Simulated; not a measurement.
rock-salt CaO: the defect V_Ca+V_O

Level of theory: PBE, PAW (plane waves to 420 eV). The supercell holds 64 host sites (2×2×2 repeats of the unit cell), with a 2×2×2 shifted k-point sampling for the final energies. Sites at the start: the Ca site; O 2.42 Å away. Charged cells carry a point-charge image correction with potential alignment at far atoms. Dielectric constants: PBE linear response of the host. Host gap at this level: 3.66 eV. A cell of this size leaves errors of a few tenths of an eV. Levels are measured in PBE's own, too narrow, gap. Spin–orbit coupling is left out. Each state is the lowest found from its start.

Formation energies E_f are given with the Fermi level at the valence-band maximum. Chemical conditions: Ca-rich (Δμ(Ca) = 0.00 eV, Δμ(O) = -5.89 eV; only phases computed here count, gases as isolated molecules at 0 K); O-rich (Δμ(Ca) = -5.89 eV, Δμ(O) = 0.00 eV; only phases computed here count, gases as isolated molecules at 0 K). Reference phases: Ca: fcc Ca, O: O2 molecule in a box.

| charge | moment (μB) | point group | largest move off a lattice site (Å) | image correction with alignment (eV) | E_f, Ca-rich (eV) | E_f, O-rich (eV) | above the lowest spin state (eV) |
|---|---|---|---|---|---|---|---|
| +1* | 1.0 | – | 0.18 | – | – | – | 0.00 |
| +1* | 1.0 | – | 0.18 | – | – | – | 0.00 |
| 0 | 0.0 | C4v | 0.19 | 0.00 | 3.41 | 3.41 | 0.00 |
| 0 | not spin-polarised | C4v | 0.19 | 0.00 | 3.41 | 3.41 | 0.00 |
| −1 | 1.0 | C4v | 0.18 | 0.51 | 5.66 | 5.66 | 0.00 |
| −1 | 1.0 | C4v | 0.18 | 0.51 | 5.66 | 5.66 | 0.00 |

* At this level the carrier isn't localised at the defect: at charge +1 holes occupy the valence band. Such a state may be shallow or no state of the defect, but PBE also tends to spread out holes that in truth sit on oxygen beside a cation vacancy. So no level is given for it.

Point groups are those of the whole cell at tolerances of 0.03 and 0.1 Å ("near" where only the looser one holds); none is given for unsettled states.

Starting moments that weren't kept: charge +1 began with 3 μB and ended with 1.0; charge 0 began with 2 μB and ended with 0.0; charge −1 began with 3 μB and ended with 1.0.

Transition levels above the valence-band maximum: ε(0/−1) = 2.25 eV. On the lower envelope of the bound states, inside the gap: (0/−1) at 2.25 eV.

Flagged in the runs: a strain field that reaches the edge of the cell.

All states together cost about 2.1 core-hours (a rough figure).
